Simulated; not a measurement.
The reference is Si (space group Ia-3, No. 206; a = 6.658 Å).

Computed with DFT with PBE, PAW potentials and a 420 eV plane-wave cutoff, no spin-orbit coupling, earlier PAW set.

For the base:

Lattice parameter a: 6.658 Å
Band gap: zero

Now apply this change: every Si is replaced by Cu, then cell and atoms are relaxed.

Task: Predict the new lattice parameter a and band gap.

Result: The lattice parameter a shrinks by 0.306 Å, from 6.658 Å to 6.352 Å; the band gap is still zero.

Stability against distortions was not tested. As relaxed here, Cu is a hypothetical phase, not in the database extracts checked. The final runs are not spin-polarised. This is not the structure that Si has at room temperature and ambient pressure. The zero or small gap of Si can change with the level of theory.
